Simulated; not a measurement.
BaO2 (I4/mmm, No. 139), treated with PBE (PAW).

Settings: plane-wave cutoff 500 eV, scalar-relativistic PAW data made under PBE.

Computed at the level's own relaxed cell.

Task: Give the computed volume per atom, lattice constant a and lattice parameter c.

Result: 
- volume per atom = 16.98 Å³/atom
- lattice constant a = 3.835 Å
- lattice parameter c = 6.924 Å

Spin–orbit coupling is not included.
